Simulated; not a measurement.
ZnO (P6_3mc), the program with PBE with spin-orbit coupling, rigid bands: Condition of this run: functional PBE, cell relaxed with it. band gap 0.73 eV, N_c = 1.39e18 cm⁻³ and N_v = 8.66e19 cm⁻³ at 300 K, conductivity masses along z (a = (3.28, 0.00, 0.00) Å; b = (-1.64, 2.84, 0.00) Å; c = (0.00, 0.00, 5.29) Å) of 0.156 mₑ (electrons) and 2.89 mₑ (holes). Take k_BT = 0.02585 eV.

### Question
Find the intrinsic carrier density and the intrinsic Fermi level.

### Answer
n_i = √(N_c N_v) exp(−E_g/2k_BT) = 1.10e19 × exp(−14.12) = 8.1e12 cm⁻³. The level lies (k_BT/2) ln(N_v/N_c) = 53 meV from mid-gap (positive towards the conduction band). Each 0.1 eV added to the gap lowers n_i by a factor of 6.9.

### Question
A film of it is 5 nm thick, with its normal along the direction named. Estimate the confinement energies in an infinite well.

### Answer
ħ²π²/(2m t²) = 0.376 eV·nm²/(m/mₑ × t²) gives 96.4 meV for electrons and 5.20 meV for holes, so the gap would widen to about 0.83 eV. Finite barriers and nonparabolic bands lower this, and with several valleys or bands the heaviest mass along the normal sets the lowest level, not this average.

### Question
What thermal injection velocity √(2k_BT/πm) limits a ballistic channel along the direction named?

### Answer
1.36e7 cm/s for electrons and 3.16e6 cm/s for holes, a ratio of √(m_h/m_e) = 4.30, for dilute carriers.

Rigid, parabolic bands with the computed gap, which PBE puts far below ZnO's measured one, so the real intrinsic density is many orders of magnitude lower and the film's gap much wider; masses take one relaxation time for all states.
